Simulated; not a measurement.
Starting structure for F on the 1x1 (0001) surface of hcp Co, ferromagnetic, one in a 2x1 cell, started at the site 'hollow Co-Co-Co'.

```
CELL_PARAMETERS angstrom
      4.98583     0.00000     0.00000
     -1.24646     2.15893     0.00000
      0.00000     0.00000    25.50000
ATOMIC_POSITIONS crystal
  Co 0.33333 0.33333 0.38286
  Co 0.83333 0.33333 0.38286
  Co 0.16667 0.66667 0.45946
  Co 0.66667 0.66667 0.45946
  Co 0.33333 0.33333 0.54054
  Co 0.83333 0.33333 0.54054
  Co 0.16667 0.66667 0.61714
  Co 0.66667 0.66667 0.61714
  F  0.00000 0.00000 0.66420
```

All values below come from PBE (plane waves to 420 eV, PAW).

Slab: 9 atoms, 6.0 Å thick at the start under the adsorbate (thin: gaps and levels are the slab's own); k 7x14x1, smearing 0.1 eV, dipole-corrected; 4 atoms held, the rest relaxed; start symmetry kept, larger cells not searched; spin-polarised, no spin-orbit, no U, no dispersion correction. Held atoms (counted from 1): 1, 2, 3, 4.

Which atoms move most when this structure relaxes, how far, and what energy is gained?

the energy falls by 0.47 eV. The run ends with a moment of 13.8 μB a cell. At the end it is bonded to 3 Co. In PBE this state lies 0.08 eV over the lowest of the starts that converged ('hollow Co-Co-Co over Co at depth 2.0 Å'). Moves over a fifth of the largest (Å, atoms counted from 1):

```csv
atom,Δx,Δy,Δz
F9,-0.12,-0.07,0.25
Co7,0.03,0.02,0.07
```

Path of the relaxation:

| step | E − E_final (eV) | largest force component (eV/Å) |
|---|---|---|
| 1 | 0.474 | 3.707 |
| 2 | 0.203 | 2.261 |
| 3 | 0.008 | 0.326 |
| 4 | 0.001 | 0.046 |
| 5 | 0.000 | 0.020 |
